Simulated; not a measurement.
Step 3 of the relaxation of F on the O site in crystalline InGaZnO4 (ordered Ga and Zn layers), charge +1: positions (Å) and forces (eV/Å). These are PBE, PAW (plane waves to 420 eV) values and carry that method's errors. Γ-point k-points, no spin polarisation. The relaxation began from host sites, with small random moves.

```
189
Lattice="-5.0340 8.7191 0.0000 10.0680 0.0000 0.0000 0.0000 0.0000 -26.1112" Properties=species:S:1:pos:R:3:forces:R:3 pbc="T T T"
In     0.0006     0.0031    -0.0186   -0.0804    0.0296   -0.0632
In     1.6781     0.9685   -17.4951    0.0124   -0.0003   -0.1086
In     0.0030     1.9418    -8.8124   -0.0165   -0.0141    0.1681
Ga     0.0001    -0.0007   -20.5497    0.0104    0.0146   -0.7978
Ga     1.6807     0.9688   -11.8564   -0.0120   -0.0163    0.2367
Ga     0.0094     2.0843    -3.1127    0.0033    0.0469    0.4046
Zn     0.0049    -0.0037    -5.7858   -0.2156    0.1321    0.6630
Zn     1.6831     0.9700   -23.0774   -0.0219   -0.0401   -0.5909
Zn     0.0024     1.9379   -14.4319   -0.0228   -0.0019    0.1634
F     -0.0094     0.0026    -3.1094    0.0734   -0.0501   -0.0388
O     -0.0038     0.0005    -7.7033    0.0433   -0.0014   -0.4031
O      0.0000     0.0009   -18.5950   -0.0067   -0.0023    0.1957
O     -0.0002    -0.0017   -22.6150    0.0194    0.0021    0.7619
O      1.6801     0.9693    -9.8580    0.0066    0.0031   -0.1526
O      1.6823     0.9641   -13.8357   -0.0070    0.0453   -0.1663
O      1.6792     0.9663   -20.6447   -0.0350    0.0108    0.3978
O      1.6776     0.9663   -25.1214    0.0389    0.0044    0.1883
O      0.0095     1.9138    -1.1911   -0.0362   -0.0479   -0.0505
O      0.0139     1.9034    -5.0244   -0.0685   -0.0484   -0.6909
O      0.0004     1.9380   -11.8425    0.0432   -0.0089   -0.1265
O      0.0002     1.9373   -16.4231    0.0049    0.0047   -0.0089
In     3.3578     0.0031    -0.0748   -0.0148    0.0079    0.0574
In     5.0349     0.9680   -17.5014   -0.0062    0.0139   -0.1022
In     3.3585     1.9364    -8.7961   -0.0016    0.0303    0.1645
Ga     3.3583    -0.0011   -20.5536    0.0077    0.0000   -0.7537
Ga     5.0359     0.9691   -11.8548    0.0292   -0.0324    0.2630
Ga     3.3718     1.9318    -3.1313   -0.1396    0.2162    0.4456
Zn     3.3534    -0.0029    -5.7399    0.0598    0.0805    0.4541
Zn     5.0329     0.9738   -23.0853    0.0018   -0.0691   -0.5929
Zn     3.3581     1.9384   -14.4366    0.0203   -0.0025    0.1458
O      3.3808    -0.0002    -3.1187   -0.0419   -0.1213   -0.2714
O      3.3504    -0.0045    -7.6989   -0.0185   -0.0065   -0.1547
O      3.3554     0.0002   -18.5985    0.0038   -0.0090    0.2342
O      3.3566    -0.0044   -22.6018    0.0144    0.0350    0.6840
O      5.0383     0.9659    -9.8534   -0.0209   -0.0088   -0.1370
O      5.0394     0.9692   -13.8328   -0.0520   -0.0098   -0.2061
O      5.0354     0.9670   -20.6387    0.0107    0.0040    0.3898
O      5.0334     0.9713   -25.1190   -0.0230    0.0216    0.1537
O      3.3474     1.9342    -1.1562    0.0681   -0.0153   -0.1058
O      3.3462     1.9351    -5.0909    0.1264   -0.1100   -0.4987
O      3.3599     1.9381   -11.8364   -0.0219   -0.0117   -0.1262
O      3.3576     1.9378   -16.4292   -0.0032   -0.0022    0.0121
In     6.7035     0.0025    -0.0675    0.0923    0.0144    0.0021
In     8.3910     0.9686   -17.4932   -0.0085    0.0054   -0.1046
In     6.7147     1.9363    -8.7963    0.0150   -0.0091    0.1538
Ga     6.7124    -0.0014   -20.5510   -0.0097    0.0278   -0.7947
Ga     8.3902     0.9696   -11.8566   -0.0080   -0.0420    0.2518
Ga     6.7106     1.9371    -3.1310    0.0647   -0.0172    0.5015
Zn     6.7113     0.0031    -5.7400    0.0740   -0.0110    0.5268
Zn     8.3890     0.9730   -23.0728   -0.0012   -0.0292   -0.6567
Zn     6.7115     1.9388   -14.4338    0.0197   -0.0251    0.1226
O      6.6863    -0.0028    -3.1099   -0.1227    0.0140   -0.2130
O      6.7243    -0.0053    -7.6903   -0.0170    0.0162   -0.2990
O      6.7152    -0.0009   -18.5964    0.0008   -0.0079    0.2063
O      6.7115     0.0027   -22.6097   -0.0060   -0.0141    0.7525
O      8.3909     0.9689    -9.8613    0.0098    0.0082   -0.1094
O      8.3880     0.9643   -13.8316    0.0284    0.0456   -0.2292
O      8.3914     0.9700   -20.6484    0.0024   -0.0208    0.4109
O      8.3908     0.9697   -25.1278   -0.0223    0.0144    0.2383
O      6.7240     1.9321    -1.1609   -0.0670    0.0401   -0.0275
O      6.7278     1.9255    -5.0813   -0.0430    0.0754   -0.6098
O      6.7134     1.9382   -11.8364   -0.0214    0.0109   -0.1245
O      6.7111     1.9369   -16.4286    0.0061    0.0062    0.0156
In    -1.6855     2.9133    -0.0598    0.0555   -0.0880   -0.0786
In     0.0009     3.8752   -17.4971   -0.0028   -0.0124   -0.0953
In    -1.6765     4.8440    -8.7947    0.0244   -0.0019    0.1298
Ga    -1.6789     2.9087   -20.5531    0.0078   -0.0070   -0.7380
Ga     0.0022     3.8768   -11.8572    0.0065    0.0100    0.2782
Ga    -1.6727     4.8485    -3.1394    0.0778   -0.1441    0.5251
Zn    -1.6812     2.9115    -5.7440    0.0667   -0.1013    0.5538
Zn     0.0014     3.8748   -23.0819   -0.0243    0.0254   -0.6278
Zn    -1.6799     4.8441   -14.4340    0.0079   -0.0043    0.1367
O     -1.6852     2.9249    -3.1158   -0.1338    0.1355   -0.2317
O     -1.6674     2.9002    -7.6977   -0.0116    0.0068   -0.2042
O     -1.6762     2.9039   -18.5965    0.0085    0.0035    0.2079
O     -1.6790     2.9082   -22.6041   -0.0072    0.0354    0.6982
O      0.0032     3.8766    -9.8602   -0.0038   -0.0013   -0.1413
O     -0.0011     3.8801   -13.8329    0.0144   -0.0456   -0.2153
O     -0.0014     3.8788   -20.6430    0.0148   -0.0055    0.3848
O     -0.0012     3.8630   -25.1309    0.0030    0.0082    0.2497
O     -1.6760     4.8468    -1.1540   -0.0239    0.0339   -0.0804
O     -1.6685     4.8436    -5.1025   -0.0908    0.0626   -0.5164
O     -1.6777     4.8436   -11.8381    0.0030   -0.0122   -0.1365
O     -1.6781     4.8433   -16.4274    0.0064    0.0028    0.0088
In     1.6851     2.9096    -0.0549   -0.0754    0.0029   -0.1232
In     3.3565     3.8752   -17.5005    0.0070   -0.0161   -0.1000
In     1.6807     4.8443    -8.7935   -0.0074    0.0134    0.1460
Ga     1.6767     2.9065   -20.5542    0.0120   -0.0111   -0.7049
Ga     3.3607     3.8737   -11.8545   -0.0398    0.0360    0.2693
Ga     1.6671     4.8515    -3.1333    0.1206   -0.1085    0.4499
Zn     1.6971     2.9115    -5.7455   -0.0943    0.0096    0.6134
Zn     3.3567     3.8728   -23.0819   -0.0048   -0.0002   -0.5708
Zn     1.6801     4.8411   -14.4361    0.0059    0.0112    0.1733
O      1.7004     2.9306    -3.1153    0.1409    0.0251   -0.2009
O      1.6721     2.9034    -7.6907    0.0171   -0.0237   -0.3440
O      1.6764     2.9035   -18.5968   -0.0076    0.0113    0.1977
O      1.6763     2.9051   -22.5985    0.0192    0.0211    0.6719
O      3.3578     3.8759    -9.8508   -0.0003   -0.0147   -0.1536
O      3.3599     3.8759   -13.8337   -0.0037   -0.0277   -0.1948
O      3.3554     3.8753   -20.6347   -0.0099    0.0023    0.3676
O      3.3542     3.8706   -25.1144    0.0449   -0.0125    0.2119
O      1.6769     4.8511    -1.1527   -0.0311   -0.0110    0.0163
O      1.6806     4.8444    -5.0953   -0.0513    0.0527   -0.5968
O      1.6826     4.8429   -11.8384   -0.0020   -0.0371   -0.1313
O      1.6798     4.8425   -16.4251   -0.0064    0.0000   -0.0348
In     5.0326     2.9063    -0.0662    0.0388   -0.0537   -0.0118
In     6.7129     3.8753   -17.4993   -0.0113   -0.0154   -0.1089
In     5.0365     4.8433    -8.7927   -0.0099    0.0040    0.1605
Ga     5.0362     2.9077   -20.5555   -0.0118   -0.0289   -0.6924
Ga     6.7136     3.8753   -11.8561    0.0150   -0.0136    0.3047
Ga     5.0334     4.8172    -3.1309   -0.1393    0.0635    0.4442
Zn     5.0414     2.9008    -5.7311   -0.0130   -0.0311    0.4374
Zn     6.7087     3.8761   -23.0889    0.0172   -0.0265   -0.5818
Zn     5.0373     4.8434   -14.4346   -0.0080    0.0102    0.1373
O      5.0400     2.8969    -3.1196   -0.0283   -0.0226   -0.2200
O      5.0381     2.9036    -7.6969   -0.0038   -0.0109   -0.1752
O      5.0344     2.9050   -18.5992    0.0052    0.0126    0.2241
O      5.0338     2.9037   -22.5926    0.0042    0.0601    0.6519
O      6.7155     3.8748    -9.8540   -0.0029    0.0119   -0.1268
O      6.7138     3.8708   -13.8316   -0.0116    0.0434   -0.2246
O      6.7146     3.8766   -20.6350   -0.0116    0.0219    0.3727
O      6.7082     3.8767   -25.1225   -0.0314    0.0075    0.2050
O      5.0255     4.8471    -1.1524    0.0548   -0.0354   -0.1336
O      5.0294     4.8377    -5.0942    0.1148    0.0387   -0.4614
O      5.0364     4.8426   -11.8369    0.0044   -0.0019   -0.1366
O      5.0347     4.8431   -16.4279    0.0027    0.0035    0.0025
In    -3.3619     5.8111    -0.0754    0.0055   -0.0187    0.0354
In    -1.6764     6.7811   -17.4973   -0.0105    0.0102   -0.1121
In    -3.3500     7.7467    -8.8125   -0.0469   -0.0014    0.1397
Ga    -3.3526     5.8151   -20.5549    0.0014   -0.0241   -0.7159
Ga    -1.6755     6.7799   -11.8578    0.0045    0.0057    0.2996
Ga    -3.2405     7.6707    -3.1304   -0.0018    0.0510    0.5578
Zn    -3.3564     5.8170    -5.7310   -0.0556   -0.1396    0.3903
Zn    -1.6837     6.7815   -23.0956    0.0299    0.0111   -0.5625
Zn    -3.3541     7.7492   -14.4341   -0.0201   -0.0111    0.1177
O     -3.3523     5.7750    -3.1202    0.0521    0.1023   -0.2560
O     -3.3554     5.8200    -7.6936    0.0100    0.0158   -0.1732
O     -3.3545     5.8141   -18.5955   -0.0051    0.0033    0.1689
O     -3.3543     5.8095   -22.6033   -0.0166    0.0156    0.7141
O     -1.6734     6.7792    -9.8602    0.0021    0.0083   -0.1255
O     -1.6813     6.7802   -13.8306    0.0376    0.0100   -0.2528
O     -1.6735     6.7816   -20.6413   -0.0239   -0.0271    0.3970
O     -1.6966     6.7894   -25.1315   -0.0148    0.0115    0.1338
O     -3.3982     7.7693    -1.1967    0.0867   -0.0502   -0.2438
O     -3.4100     7.7702    -5.0506    0.2271   -0.0765   -0.3154
O     -3.3535     7.7482   -11.8339   -0.0214    0.0360   -0.1321
O     -3.3554     7.7497   -16.4297    0.0003   -0.0010    0.0380
In    -0.0027     5.8147    -0.0655    0.0452   -0.0383   -0.0017
In     1.6782     6.7809   -17.4956    0.0063    0.0006   -0.0983
In     0.0026     7.7496    -8.7923    0.0371   -0.0352    0.1221
Ga     0.0011     5.8133   -20.5534   -0.0113    0.0232   -0.7860
Ga     1.6774     6.7798   -11.8574    0.0349    0.0048    0.2881
Ga    -0.0026     7.7435    -3.1405    0.1277   -0.0201    0.4998
Zn    -0.0015     5.8153    -5.7410    0.1114   -0.0585    0.3980
Zn     1.6818     6.7835   -23.0869   -0.0257    0.0271   -0.5959
Zn     0.0003     7.7504   -14.4364    0.0186   -0.0121    0.1887
O     -0.0007     5.8153    -3.1179   -0.0807    0.0363   -0.2481
O      0.0027     5.8109    -7.7051   -0.0184    0.0107   -0.1995
O      0.0024     5.8124   -18.5961    0.0008    0.0028    0.2125
O     -0.0014     5.8182   -22.6173    0.0036   -0.0454    0.7280
O      1.6797     6.7793    -9.8600   -0.0254    0.0109   -0.1186
O      1.6814     6.7765   -13.8303   -0.0360    0.0359   -0.2609
O      1.6773     6.7819   -20.6457    0.0027   -0.0140    0.4004
O      1.6909     6.7884   -25.1272   -0.0196    0.0077    0.1782
O     -0.0027     7.7442    -1.1488   -0.0311    0.0232   -0.1315
O      0.0107     7.7462    -5.1085   -0.1711    0.0367   -0.4600
O      0.0015     7.7499   -11.8413   -0.0165    0.0213   -0.1337
O      0.0004     7.7513   -16.4260   -0.0012   -0.0082   -0.0134
In     3.3576     5.8036    -0.0501   -0.0574    0.0764   -0.1035
In     5.0343     6.7808   -17.4993    0.0033   -0.0018   -0.0864
In     3.3558     7.7480    -8.8099   -0.0179    0.0015    0.1329
Ga     3.3554     5.8119   -20.5534   -0.0062   -0.0022   -0.7396
Ga     5.0355     6.7797   -11.8560   -0.0330    0.0305    0.2506
Ga     3.2338     7.6687    -3.1058   -0.0808    0.0146    0.3840
Zn     3.3689     5.8129    -5.7360   -0.0869   -0.0226    0.5074
Zn     5.0355     6.7768   -23.0806   -0.0157    0.0207   -0.5644
Zn     3.3572     7.7497   -14.4347   -0.0229   -0.0068    0.1512
O      3.3477     5.7798    -3.1172    0.0526   -0.0761   -0.2049
O      3.3584     5.8232    -7.6926    0.0151   -0.0161   -0.2343
O      3.3548     5.8129   -18.5963    0.0047    0.0100    0.1919
O      3.3537     5.8102   -22.6033    0.0359   -0.0073    0.7046
O      5.0346     6.7788    -9.8589    0.0234    0.0023   -0.1255
O      5.0321     6.7842   -13.8334    0.0421   -0.0377   -0.1936
O      5.0337     6.7818   -20.6429    0.0132    0.0019    0.3926
O      5.0311     6.7825   -25.1180    0.0408   -0.0182    0.1418
O      3.3843     7.7638    -1.1880    0.0102   -0.0173   -0.0745
O      3.3774     7.7590    -5.0208    0.1263    0.0764   -0.6571
O      3.3555     7.7498   -11.8344    0.0333   -0.0013   -0.1348
O      3.3561     7.7492   -16.4271    0.0044   -0.0011    0.0044
```

The cell's energy here lies 0.55 eV above the relaxed end, reached after 8 steps.
